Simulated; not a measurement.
Starting structure for the (11-20) surface of rhombohedral As in its 1x1 cell, outermost plane spacing 1.89 Å in the ideal cut.

```xyz
14
Lattice="4.0179 0.0000 0.0000 0.4567 5.4994 0.0000 0.0000 0.0000 27.5000" Properties=species:S:1:pos:R:3 pbc="T T T"
As     4.1931     4.0162     8.0761
As     0.2815     1.4832     8.0761
As     1.9558     1.2665     9.9674
As     2.5188     4.2329     9.9674
As     4.1931     4.0162    11.8587
As     0.2815     1.4832    11.8587
As     1.9558     1.2665    13.7500
As     2.5188     4.2329    13.7500
As     4.1931     4.0162    15.6413
As     0.2815     1.4832    15.6413
As     1.9558     1.2665    17.5326
As     2.5188     4.2329    17.5326
As     4.1931     4.0162    19.4239
As     0.2815     1.4832    19.4239
```

Method: PBE with D3(BJ) dispersion (plane waves to 420 eV, PAW).

Set-up: 14 atoms, 11.3 Å thick at the start; mesh 9x7x1; 0.1 eV smearing; dipole correction on; all atoms relaxed; symmetry of the start imposed; no spin, no spin-orbit, no U.

Question: Which atoms move most when this structure relaxes, how far, and what energy is gained?

Answer: the energy falls by 0.73 eV. Moves over a fifth of the largest (Å, atoms counted from 1):

```json
[
 {"atom": "As3", "Δx": "0.13", "Δy": "-0.01", "Δz": "-0.14"},
 {"atom": "As4", "Δx": "-0.13", "Δy": "0.01", "Δz": "-0.14"},
 {"atom": "As11", "Δx": "0.13", "Δy": "-0.01", "Δz": "0.14"},
 {"atom": "As12", "Δx": "-0.13", "Δy": "0.01", "Δz": "0.14"},
 {"atom": "As1", "Δx": "0.09", "Δy": "-0.07", "Δz": "0.11"},
 {"atom": "As2", "Δx": "-0.09", "Δy": "0.07", "Δz": "0.11"},
 {"atom": "As13", "Δx": "0.09", "Δy": "-0.07", "Δz": "-0.11"},
 {"atom": "As14", "Δx": "-0.09", "Δy": "0.07", "Δz": "-0.11"},
 {"atom": "As7", "Δx": "0.14", "Δy": "-0.01", "Δz": "0.00"},
 {"atom": "As8", "Δx": "-0.14", "Δy": "0.01", "Δz": "0.00"},
 {"atom": "As5", "Δx": "0.02", "Δy": "-0.07", "Δz": "0.05"},
 {"atom": "As6", "Δx": "-0.02", "Δy": "0.07", "Δz": "0.05"},
 {"atom": "As9", "Δx": "0.02", "Δy": "-0.07", "Δz": "-0.05"},
 {"atom": "As10", "Δx": "-0.02", "Δy": "0.07", "Δz": "-0.05"}
]
```

Path of the relaxation:

```
step  E − E_final (eV)  largest force component (eV/Å)
----  ----------------  ------------------------------
1                0.728                           0.824
2                0.227                           0.351
3                0.065                           0.231
4                0.007                           0.088
5                0.000                           0.018
6                0.000                           0.018
```
